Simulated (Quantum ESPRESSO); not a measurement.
Input and output of a self-consistent single point for BeTe (F-43m, 2 atoms in the cell) (Quantum ESPRESSO).

Computed with PBE, PseudoDojo standard norm-conserving (PBE) pseudopotentials (plane waves; Quantum ESPRESSO).

The change in words: lattice scaled by 0.98; K_POINTS: automatic 8 8 8 0 0 0 → automatic 9 9 9 0 0 0. Reference geometry:
```
CELL_PARAMETERS angstrom
      0.00000     2.80092     2.80092
      2.80092     0.00000     2.80092
      2.80092     2.80092     0.00000
ATOMIC_POSITIONS crystal
  Be 0.00000 0.00000 0.00000
  Te 0.25000 0.25000 0.25000
```

Reference input (self-consistent single point, DFT, PBE, plane waves, PseudoDojo standard norm-conserving (PBE) pseudopotentials): ecutwfc = 90 Ry; occupations = smearing; smearing = fermi-dirac; degauss = 0.0036749 Ry; potentials = {Be: Be.upf, Te: Te.upf}; K_POINTS = automatic 8 8 8 0 0 0; conv_thr = 1e-10 Ry; mixing_beta = 0.7. This run's input differs from it in these lines:

```diff
@@ -28,7 +28,7 @@
 K_POINTS automatic
-8 8 8  0 0 0
+9 9 9  0 0 0
 CELL_PARAMETERS angstrom
-   0.0000000000     2.8009250000     2.8009250000
-   2.8009250000     0.0000000000     2.8009250000
-   2.8009250000     2.8009250000     0.0000000000
+   0.0000000000     2.7449060000     2.7449060000
+   2.7449060000     0.0000000000     2.7449060000
+   2.7449060000     2.7449060000     0.0000000000
```

Output (repeated stretches shortened):

```
     Self-consistent Calculation

     iteration #  1     ecut=    90.00 Ry     beta= 0.70

     Threshold (ethr) on eigenvalues was too large:
     Diagonalizing with lowered threshold

     total energy              =    -237.52272758 Ry
     estimated scf accuracy    <       0.04459236 Ry

     iteration #  2     ecut=    90.00 Ry     beta= 0.70

     total energy              =    -237.52847359 Ry
     estimated scf accuracy    <       0.00324026 Ry

     iteration #  3     ecut=    90.00 Ry     beta= 0.70

     total energy              =    -237.52911677 Ry
     estimated scf accuracy    <       0.00019568 Ry

   [... 3 blocks of this kind left out ...]

     iteration #  7     ecut=    90.00 Ry     beta= 0.70

     total energy              =    -237.52915446 Ry
     estimated scf accuracy    <          2.1E-10 Ry

     iteration #  8     ecut=    90.00 Ry     beta= 0.70
     End of self-consistent calculation

     the Fermi energy is     9.7458 ev

!    total energy              =    -237.52915446 Ry
     estimated scf accuracy    <          2.1E-12 Ry
     smearing contrib. (-TS)   =      -0.00000000 Ry
     internal energy E=F+TS    =    -237.52915446 Ry

     convergence has been achieved in   8 iterations

     Forces acting on atoms (cartesian axes, Ry/au):

     atom    1 type  1   force =     0.00000000    0.00000000    0.00000000
     atom    2 type  2   force =     0.00000000    0.00000000   -0.00000000

     Total force =     0.000000     Total SCF correction =     0.000000

          total   stress  (Ry/bohr**3)                   (kbar)     P=       64.67
   0.00043964  -0.00000000   0.00000000           64.67       -0.00        0.00
  -0.00000000   0.00043964  -0.00000000           -0.00       64.67       -0.00
   0.00000000  -0.00000000   0.00043964            0.00       -0.00       64.67

   JOB DONE.
```

The run converged in 8 iterations. Against the reference run the free energy rises by 33.3 meV/atom, the pressure goes from 2.06 to 6.47 GPa and the gap on the mesh goes from 1.949 to 1.833 eV. The two gaps aren't strictly comparable: BeTe has its conduction band minimum at X, which the Γ-centred 8 8 8 mesh contains and the 9 9 9 mesh misses, so the second gap is somewhat too large and the change isn't due to compression alone.

The starting cell has typed, rounded lattice constants, without a prior relaxation at this level. Its lattice was rescaled by up to half a per cent. For this run, on top of that: lattice scaled by 0.98. Spin-orbit coupling is off. With a pressure of about 6 GPa the cell is away from its equilibrium volume at this level.

Cost on one core of a shared machine: roughly 40 s.
